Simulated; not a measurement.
```xyz
20
Lattice="4.4035 0.0000 0.0000 0.0000 6.2199 0.0000 0.0000 0.0000 21.7845" Properties=species:S:1:pos:R:3 pbc="T T T"
Al     0.0000     0.0211    -0.0981
Sb     2.2018     1.5486     0.0365
Al     2.2018     3.0620     2.2301
Sb     0.0000     4.6247     2.0995
Al     0.0000    -0.0448     4.3339
Sb     2.2018     1.5102     4.4123
Al     2.2018     3.0722     6.5962
Sb     0.0000     4.6288     6.5615
Al     0.0000    -0.0431     8.7833
Sb     2.2018     1.5124     8.7833
Al     2.2018     3.0722    10.9704
Sb     0.0000     4.6288    11.0051
Al     0.0000    -0.0448    13.2328
Sb     2.2018     1.5102    13.1543
Al     2.2018     3.0620    15.3365
Sb     0.0000     4.6247    15.4671
Al     0.0000     0.0211    17.6648
Sb     2.2018     1.5486    17.5301
Cd     2.2018     3.3562    19.6756
S      0.0000     4.9778    19.6756
```

Calculation: PBE (plane waves to 420 eV, PAW). Spin–orbit coupling is left out; with elements this heavy it can move edges by tenths of an eV. Its k-point mesh 6×4×1, Fermi–Dirac width 0.01 eV.

### Question
This cell holds two materials in layers. Name them, and give its gap.

### Answer
A (110) superlattice of 9 layers of AlSb and 1 of CdS (both in the zinc blende type), in-plane lattice that of AlSb; the cell holds Al9Sb9Cd1S1 (CdS held in this type, which need not be the stable form); the substrate's cell, relaxed on its own mesh, departs from cubic by 0.1 %.
- PBE gap of the superlattice over the mesh and listed points off it: 0.95 eV
